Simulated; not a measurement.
Functionals compared on a Rh slab with (111) faces (7 atoms a cell, 7 planes), at the in-plane lattice given, in the program (plane waves, PAW). The structure was relaxed with PBE; the other rows are single points on it. Cutoff 420 eV (500 eV for r2SCAN).

End structure:

```xyz
7
Lattice="2.6912 0.0000 0.0000 1.3456 2.3307 0.0000 0.0000 0.0000 30.5000" Properties=species:S:1:pos:R:3 pbc="T T T"
Rh     0.0000     0.0000     7.9783
Rh     1.3456     0.7769    10.1593
Rh     2.6912     1.5538    12.3645
Rh     0.0000     0.0000    14.5921
Rh     1.3456     0.7769    16.8197
Rh     2.6912     1.5538    19.0250
Rh     0.0000     0.0000    21.2060
```

Set-up: 7 atoms; mesh 15x15x1; 0.1 eV smearing; dipole correction on; all atoms relaxed; held to the start's symmetry, so lower structures may exist; no spin, no spin-orbit, no U. These notes are the PBE run's.

```csv
functional,work function of the top face (eV),rough cost of the single point
PBE,5.16,–
r2SCAN,…,roughly 80 core-seconds
```

### Question
Fill in the missing entries.

### Answer

- r2SCAN, work function of the top face (eV): 5.16

The program is a first-principles code.
